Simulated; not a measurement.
The parent structure is AlN in the zinc blende structure (space group F-43m, No. 216; a = 4.403 Å). Axes: x, y, z lie along the cube axes.

All numbers come from plane-wave PAW DFT at the PBE level (unnamed code 420 eV), no spin-orbit coupling.

Base values:

- Pressure: 0.00 GPa

Modification: biaxial strain −3.00 %, plane normal [001], relaxed out of plane (Cartesian); in-plane vectors clamped, the third vector and the atoms free.

Question: Predict the new pressure.

Answer: The pressure (mean of the normal stresses, compression positive) goes from zero to 6.25 GPa.

Question: How does this affect the out-of-plane strain?

Answer: The out-of-plane strain comes out as +2.95 %.

No phonon test of stability was made. This is not the structure that AlN has at room temperature and ambient pressure.
